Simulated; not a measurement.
Time series of an NVE run of WSe2 (2H layers), cell W32Se64, with the crystal as the starting point [in the run: it stayed crystalline; density 9.14 g/cm³, volume +3 % from the start crystal's; under uneven stress (diagonal components 1.4 GPa apart)]. The numbers are results of PBE + D3(BJ), large-core Se (plane waves, PAW), not measurements. Free energies are counted from the first row's. On the run's last frame a denser k-mesh moved the forces by 0.040 eV/Å rms, the static pressure by -0.39 GPa and the free energy by -21 meV/atom, which is about how far such values are converged.

```json
[
 {"t (fs)": "0.0", "F − F0 (eV)": "0.000", "E_kin (eV)": "11.480", "P (GPa)": "-0.31", "gap at the supercell's Γ (eV)": "0.73"},
 {"t (fs)": "45.0", "F − F0 (eV)": "-4.458", "E_kin (eV)": "15.927", "P (GPa)": "-0.03", "gap at the supercell's Γ (eV)": "0.80"},
 {"t (fs)": "90.0", "F − F0 (eV)": "-2.280", "E_kin (eV)": "13.754", "P (GPa)": "-0.02", "gap at the supercell's Γ (eV)": "0.72"},
 {"t (fs)": "135.0", "F − F0 (eV)": "-2.709", "E_kin (eV)": "14.179", "P (GPa)": "-1.27", "gap at the supercell's Γ (eV)": "0.74"},
 {"t (fs)": "180.0", "F − F0 (eV)": "-2.648", "E_kin (eV)": "14.118", "P (GPa)": "0.51", "gap at the supercell's Γ (eV)": "0.85"},
 {"t (fs)": "225.0", "F − F0 (eV)": "-4.890", "E_kin (eV)": "16.357", "P (GPa)": "-0.47", "gap at the supercell's Γ (eV)": "0.77"},
 {"t (fs)": "270.0", "F − F0 (eV)": "-0.810", "E_kin (eV)": "12.289", "P (GPa)": "-1.10", "gap at the supercell's Γ (eV)": "0.75"},
 {"t (fs)": "315.0", "F − F0 (eV)": "-2.242", "E_kin (eV)": "13.718", "P (GPa)": "0.45", "gap at the supercell's Γ (eV)": "0.78"},
 {"t (fs)": "360.0", "F − F0 (eV)": "-4.421", "E_kin (eV)": "15.890", "P (GPa)": "-0.14", "gap at the supercell's Γ (eV)": "0.78"},
 {"t (fs)": "405.0", "F − F0 (eV)": "-1.368", "E_kin (eV)": "12.844", "P (GPa)": "-1.34", "gap at the supercell's Γ (eV)": "0.62"},
 {"t (fs)": "450.0", "F − F0 (eV)": "-2.690", "E_kin (eV)": "14.161", "P (GPa)": "0.15", "gap at the supercell's Γ (eV)": "0.78"},
 {"t (fs)": "495.0", "F − F0 (eV)": "-3.839", "E_kin (eV)": "15.308", "P (GPa)": "0.34", "gap at the supercell's Γ (eV)": "0.79"},
 {"t (fs)": "540.0", "F − F0 (eV)": "-1.136", "E_kin (eV)": "12.614", "P (GPa)": "-1.17", "gap at the supercell's Γ (eV)": "0.72"},
 {"t (fs)": "585.0", "F − F0 (eV)": "-4.007", "E_kin (eV)": "15.474", "P (GPa)": "-0.39", "gap at the supercell's Γ (eV)": "0.81"},
 {"t (fs)": "630.0", "F − F0 (eV)": "-2.556", "E_kin (eV)": "14.029", "P (GPa)": "0.81", "gap at the supercell's Γ (eV)": "0.81"},
 {"t (fs)": "675.0", "F − F0 (eV)": "-2.500", "E_kin (eV)": "13.974", "P (GPa)": "-1.42", "gap at the supercell's Γ (eV)": "0.72"},
 {"t (fs)": "720.0", "F − F0 (eV)": "-2.431", "E_kin (eV)": "13.904", "P (GPa)": "-0.38", "gap at the supercell's Γ (eV)": "0.78"},
 {"t (fs)": "765.0", "F − F0 (eV)": "-3.009", "E_kin (eV)": "14.483", "P (GPa)": "0.93", "gap at the supercell's Γ (eV)": "0.81"},
 {"t (fs)": "810.0", "F − F0 (eV)": "-2.325", "E_kin (eV)": "13.799", "P (GPa)": "-1.26", "gap at the supercell's Γ (eV)": "0.72"},
 {"t (fs)": "855.0", "F − F0 (eV)": "-2.214", "E_kin (eV)": "13.688", "P (GPa)": "-0.37", "gap at the supercell's Γ (eV)": "0.74"},
 {"t (fs)": "900.0", "F − F0 (eV)": "-2.934", "E_kin (eV)": "14.408", "P (GPa)": "0.88", "gap at the supercell's Γ (eV)": "0.79"},
 {"t (fs)": "945.0", "F − F0 (eV)": "-2.979", "E_kin (eV)": "14.452", "P (GPa)": "-1.38", "gap at the supercell's Γ (eV)": "0.77"},
 {"t (fs)": "990.0", "F − F0 (eV)": "-2.285", "E_kin (eV)": "13.757", "P (GPa)": "-0.34", "gap at the supercell's Γ (eV)": "0.76"},
 {"t (fs)": "1035.0", "F − F0 (eV)": "-3.050", "E_kin (eV)": "14.520", "P (GPa)": "0.76", "gap at the supercell's Γ (eV)": "0.80"},
 {"t (fs)": "1080.0", "F − F0 (eV)": "-3.107", "E_kin (eV)": "14.578", "P (GPa)": "-1.32", "gap at the supercell's Γ (eV)": "0.73"},
 {"t (fs)": "1125.0", "F − F0 (eV)": "-2.277", "E_kin (eV)": "13.750", "P (GPa)": "-0.35", "gap at the supercell's Γ (eV)": "0.71"},
 {"t (fs)": "1170.0", "F − F0 (eV)": "-3.960", "E_kin (eV)": "15.429", "P (GPa)": "0.61", "gap at the supercell's Γ (eV)": "0.83"},
 {"t (fs)": "1215.0", "F − F0 (eV)": "-0.928", "E_kin (eV)": "12.405", "P (GPa)": "-0.77", "gap at the supercell's Γ (eV)": "0.79"},
 {"t (fs)": "1260.0", "F − F0 (eV)": "-2.942", "E_kin (eV)": "14.412", "P (GPa)": "-0.70", "gap at the supercell's Γ (eV)": "0.76"},
 {"t (fs)": "1305.0", "F − F0 (eV)": "-3.382", "E_kin (eV)": "14.853", "P (GPa)": "0.79", "gap at the supercell's Γ (eV)": "0.81"},
 {"t (fs)": "1350.0", "F − F0 (eV)": "-3.509", "E_kin (eV)": "14.979", "P (GPa)": "-0.86", "gap at the supercell's Γ (eV)": "0.78"},
 {"t (fs)": "1395.0", "F − F0 (eV)": "-1.248", "E_kin (eV)": "12.721", "P (GPa)": "-0.97", "gap at the supercell's Γ (eV)": "0.74"},
 {"t (fs)": "1440.0", "F − F0 (eV)": "-3.880", "E_kin (eV)": "15.347", "P (GPa)": "1.00", "gap at the supercell's Γ (eV)": "0.86"},
 {"t (fs)": "1485.0", "F − F0 (eV)": "-2.840", "E_kin (eV)": "14.314", "P (GPa)": "-0.85", "gap at the supercell's Γ (eV)": "0.71"},
 {"t (fs)": "1530.0", "F − F0 (eV)": "-2.612", "E_kin (eV)": "14.084", "P (GPa)": "-1.44", "gap at the supercell's Γ (eV)": "0.79"},
 {"t (fs)": "1575.0", "F − F0 (eV)": "-2.531", "E_kin (eV)": "14.002", "P (GPa)": "1.30", "gap at the supercell's Γ (eV)": "0.81"},
 {"t (fs)": "1620.0", "F − F0 (eV)": "-3.054", "E_kin (eV)": "14.526", "P (GPa)": "-0.41", "gap at the supercell's Γ (eV)": "0.72"},
 {"t (fs)": "1665.0", "F − F0 (eV)": "-2.300", "E_kin (eV)": "13.775", "P (GPa)": "-1.68", "gap at the supercell's Γ (eV)": "0.72"},
 {"t (fs)": "1710.0", "F − F0 (eV)": "-2.757", "E_kin (eV)": "14.228", "P (GPa)": "0.98", "gap at the supercell's Γ (eV)": "0.76"},
 {"t (fs)": "1755.0", "F − F0 (eV)": "-3.769", "E_kin (eV)": "15.234", "P (GPa)": "0.07", "gap at the supercell's Γ (eV)": "0.72"},
 {"t (fs)": "1800.0", "F − F0 (eV)": "-2.327", "E_kin (eV)": "13.801", "P (GPa)": "-2.06", "gap at the supercell's Γ (eV)": "0.73"},
 {"t (fs)": "1845.0", "F − F0 (eV)": "-2.710", "E_kin (eV)": "14.183", "P (GPa)": "0.70", "gap at the supercell's Γ (eV)": "0.74"},
 {"t (fs)": "1890.0", "F − F0 (eV)": "-3.163", "E_kin (eV)": "14.634", "P (GPa)": "0.51", "gap at the supercell's Γ (eV)": "0.75"},
 {"t (fs)": "1935.0", "F − F0 (eV)": "-2.179", "E_kin (eV)": "13.651", "P (GPa)": "-2.14", "gap at the supercell's Γ (eV)": "0.64"},
 {"t (fs)": "1980.0", "F − F0 (eV)": "-2.867", "E_kin (eV)": "14.339", "P (GPa)": "0.38", "gap at the supercell's Γ (eV)": "0.72"},
 {"t (fs)": "2025.0", "F − F0 (eV)": "-2.421", "E_kin (eV)": "13.897", "P (GPa)": "0.89", "gap at the supercell's Γ (eV)": "0.75"},
 {"t (fs)": "2070.0", "F − F0 (eV)": "-2.181", "E_kin (eV)": "13.657", "P (GPa)": "-1.74", "gap at the supercell's Γ (eV)": "0.62"},
 {"t (fs)": "2115.0", "F − F0 (eV)": "-3.184", "E_kin (eV)": "14.653", "P (GPa)": "-0.13", "gap at the supercell's Γ (eV)": "0.68"},
 {"t (fs)": "2160.0", "F − F0 (eV)": "-3.427", "E_kin (eV)": "14.892", "P (GPa)": "0.77", "gap at the supercell's Γ (eV)": "0.72"},
 {"t (fs)": "2205.0", "F − F0 (eV)": "-1.476", "E_kin (eV)": "12.952", "P (GPa)": "-1.27", "gap at the supercell's Γ (eV)": "0.64"},
 {"t (fs)": "2250.0", "F − F0 (eV)": "-3.571", "E_kin (eV)": "15.043", "P (GPa)": "-0.67", "gap at the supercell's Γ (eV)": "0.72"},
 {"t (fs)": "2295.0", "F − F0 (eV)": "-2.898", "E_kin (eV)": "14.373", "P (GPa)": "0.80", "gap at the supercell's Γ (eV)": "0.69"},
 {"t (fs)": "2340.0", "F − F0 (eV)": "-2.245", "E_kin (eV)": "13.717", "P (GPa)": "-0.97", "gap at the supercell's Γ (eV)": "0.67"}
]
```

Estimate the mean temperature and pressure of the run and judge its energy conservation.

With 3N − 3 = 285 degrees of freedom, T = 2⟨E_kin⟩/((3N − 3)k_B) = 1156 ± 3 K over all steps; mean pressure -0.31 ± 0.04 GPa; F + E_kin drifts by 0.00 meV/atom per ps, negligible against the kinetic energy. The gap at the supercell's Γ point averages 0.75 eV.
